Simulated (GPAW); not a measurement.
# Short convergence ladders for NbRu (P4mm, 2 atoms in the cell)

```
NbRu
1.0
    3.06874     0.00000     0.00000
    0.00000     3.06874     0.00000
    0.00000     0.00000     3.44215
Nb Ru
1 1
Direct
  0.00000   0.00000   0.01453
  0.50000   0.50000   0.50000
```

Base method: LDA (Perdew-Wang 92), real-space grid, GPAW PAW datasets LDA (gpaw-data 1.0.1) in GPAW.

Base settings: mode = fd; h = 0.18 Å; xc = LDA; kpts = 4 4 4; mesh shift (steps) = 0 0 0; occupations.name = fermi-dirac; occupations.width = 0.1 eV; nbands = -6; convergence.density = 1e-05 e/electron; convergence.energy = 1e-05 eV/electron.

Core times come from one kind of shared machine, to one figure; runs under 30 s give none.

**The real-space grid spacing**

The second cell is the first with its lattice scaled by 0.98. GPAW rounds the number of grid points along each axis, so at one h the two cells can get different numbers of points. On coarse grids the energy difference between the cells then jumps, which is an artefact of the grid and not an effect of compression.

The mesh stays at the base's, so the ladder's end is converged at best in this setting alone.

Only quantities that move along the ladder and can be compared are tabulated.

| h | free energy less the last step's (meV/atom) | energy of the compressed cell less the first (meV/atom) | largest difference of a force vector from the last step's (eV/Å) |
|---|---|---|---|
| 0.268 Å | -78.06 | -46.64 | 0.028 |
| 0.243 Å | -45.35 | -79.34 | 0.019 |
| 0.215 Å | -14.56 | -84.79 | 0.001 |
| 0.18 Å | -8.63 | -55.57 | 0.017 |
| 0.164 Å | -3.65 | -56.64 | 0.014 |
| 0.116 Å | 0.00 | -57.17 | 0.000 |

Coarsest h that holds the forces within 0.01 eV/Å: not settled: the last two steps still differ by 0.014 eV/Å, over half the tolerance, so the ladder does not show it.

Coarsest h that holds the free energy within 5 meV/atom: not settled: the last two steps still differ by 3.6 meV/atom, over half the tolerance, so the ladder does not show it.

Coarsest h that holds the energy of the compressed cell less the first within 2 meV/atom of the last step, with all finer ones: 0.18 Å; the step before is off by 28 meV/atom.

**The grid spacing for other potential files**

In this ladder: setups = {Nb: 5}.

The mesh stays at the base's, so the ladder's end is converged at best in this setting alone.

Only quantities that move along the ladder and can be compared are tabulated.

| h | free energy less the last step's (meV/atom) | largest difference of a force vector from the last step's (eV/Å) | core time / last (rough) |
|---|---|---|---|
| 0.268 Å | -57.37 | 0.048 | 0.3 |
| 0.243 Å | -30.39 | 0.148 | 0.5 |
| 0.195 Å | -4.93 | 0.080 | 1.0 |
| 0.18 Å | 0.00 | 0.000 | 1 |

Coarsest h that holds the free energy within 2 meV/atom: not settled: the last two steps still differ by 4.9 meV/atom, over half the tolerance, so the ladder does not show it.

Coarsest h that holds the forces within 0.02 eV/Å: not settled: the last two steps still differ by 0.080 eV/Å, over half the tolerance, so the ladder does not show it.

**The grid spacing for other potential files**

In this ladder: setups = {Ru: 8}.

The second cell is the first with its lattice scaled by 0.98. Here too the two cells can get different numbers of grid points at one h, which shifts their energy difference on coarse grids.

The mesh stays at the base's, so the ladder's end is converged at best in this setting alone.

Only quantities that move along the ladder and can be compared are tabulated.

| h | free energy less the last step's (meV/atom) | energy of the compressed cell less the first (meV/atom) | largest difference of a force vector from the last step's (eV/Å) | core time / last (rough) |
|---|---|---|---|---|
| 0.268 Å | -50.48 | -36.44 | 0.026 | – |
| 0.243 Å | -29.81 | -57.12 | 0.019 | – |
| 0.215 Å | -8.98 | -59.52 | 0.003 | 0.3 |
| 0.18 Å | -5.80 | -40.00 | 0.014 | 0.3 |
| 0.147 Å | -1.81 | -41.31 | 0.004 | 0.5 |
| 0.127 Å | 0.00 | -41.78 | 0.000 | 1 |

Coarsest h that holds the forces within 0.01 eV/Å of the last step, with all finer ones: 0.147 Å; the step before is off by 0.014 eV/Å.

Coarsest h that holds the free energy within 5 meV/atom of the last step, with all finer ones: 0.147 Å; the step before is off by 5.8 meV/atom.

Coarsest h that holds the energy of the compressed cell less the first within 1 meV/atom of the last step, with all finer ones: 0.147 Å; the step before is off by 1.8 meV/atom.

On the base run: the starting cell comes from a database of computed structures (which also holds hypothetical and non-ambient phases and stackings), without a prior relaxation at this level. Its lattice was rescaled by up to half a per cent. One atom was moved a little off its site on purpose. Spin polarisation is off. Without a gap this mesh is coarse (it stands for a supercell whose shortest vector is 12 Å).

Left out of this page: 1 run of the series stopped by limits of time or memory; 3 runs of the series outside the window shown, repeating another row's setting, or not comparable; 1 run of the series failed or unconverged.
